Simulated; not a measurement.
**By hand: formation energy of CsZnH3 (P4/mbm) from the elements**

Subject: the formation energy of CsZnH3 (P4/mbm) from the elements. Reaction: Zn (hcp) + Cs (bcc) + 3/2 H2 (gas) → CsZnH3 (P4/mbm). Negative: the products are lower in energy. The value is per atom of the solid.

CsZnH3 (P4/mbm), 20 atoms in the computed cell, which is the conventional cell doubled along c; this is a structure built by hand that this text hasn't matched to a measured one. Conventional cell: a = b = 6.226 Å, c = 4.204 Å, α = β = γ = 90.00°.

The program with PAW potentials; structures come from PBE relaxations, nuclei static, no net charge. The program runs with its default PAW set. Larger cells are relaxed on a coarser mesh till forces fall under 0.03 eV/Å, which some starts already meet. A dispersion term (D3(BJ), or D4 for r2SCAN) was computed beside these levels and is taken off wherever the name lacks it. The runs are scalar-relativistic, without spin-orbit coupling.

Total energies of the cells in eV, at zero smearing width. They compare only within one column; the weights balance every element.

| cell | atoms | weight | PBE |
|---|---|---|---|
| CsZnH3 (P4/mbm) | 20 | +1 | -36149.88468 |
| Zn (hcp) | 2 | −2 | -6638.06094 |
| Cs (bcc) | 1 | −4 | -5670.76422 |
| H2 (gas) | 2 | −6 | -31.74439 |

PBE: (-36149.88468) − 2 × (-6638.06094) − 4 × (-5670.76422) − 6 × (-31.74439) = -0.240 eV; dividing by 20 atoms gives -0.01 eV/atom.

What follows from the PBE value: A formula unit of CsZnH3 has 5 atoms, so it forms with -0.0120 × 5 = -0.060 eV, or -5.8 kJ/mol at 96.485 kJ/mol per eV.
